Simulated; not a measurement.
For AuI (P4₂/ncm, No. 138), PBE-D4 (plane waves, PAW) gives:

| Quantity | Result |
|---|---|
| equilibrium lattice constant a | 4.259 Å |
| c axis length | 13.798 Å |

Q: What does r²SCAN+rVV10 (plane waves, PAW) give for the same quantities?

A: 
- lattice constant a: 4.250 Å (falls by 0.2 %)
- lattice parameter c: 14.135 Å (grows by 2.4 %)

Changes are worked out from the printed values.

Unless a cell is named, each level is at its own relaxed cell (PBE-D4 31.28, r²SCAN+rVV10 31.92 Å³/atom).

Levels without +SOC leave out spin–orbit coupling, which shifts energies and cells of such heavy elements.

The program's density-functional and Hartree–Fock values are scalar-relativistic unless marked +SOC, with PAW data made under PBE.

The program is a code for electronic structure.
